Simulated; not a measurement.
Consider Li2Se in the anti-fluorite structure (space group Fm-3m, No. 225; a = 6.0063 Å). Axes: x, y, z lie along the cube axes.

Structures relaxed with PBE/PAW, no spin-orbit coupling.

Base:

Simulated powder pattern, Cu Kα1, λ = 1.54056 Å (kinematic, ideal powder, no thermal factors, no anomalous dispersion; the 8 strongest lines at most, above 2 %, up to 2θ = 90°):

```csv
2θ (°),I/Imax (%),hkl
25.67,100,(111)
29.72,39,(200)
42.54,48,(220)
50.34,46,(311)
67.97,18,(331)
69.99,13,(420)
77.85,16,(422)
83.58,14,(511)
```

After one change:

Simulated powder pattern, Cu Kα1, λ = 1.54056 Å (kinematic, ideal powder, no thermal factors, no anomalous dispersion; the 8 strongest lines at most, above 2 %, up to 2θ = 90°):

```tsv
2θ (°)	I/Imax (%)
25.71	100
29.72	26
29.88	13
42.54	16
42.65	32
50.37	31
50.57	15
68.16	12
```

Q: Which of these changes matches the shifts?
A. uniaxial strain ε_zz = +2.00 %
B. uniaxial strain ε_zz = −0.50 %
C. uniaxial strain ε_zz = −3.00 %
D. uniaxial strain ε_zz = +3.00 %

A: B, uniaxial strain ε_zz = −0.50 %. Its volume per atom is 17.97 Å³ against 18.06 Å³, and its space group is I4/mmm (No. 139).

Whether these cells are dynamically stable was not tested.
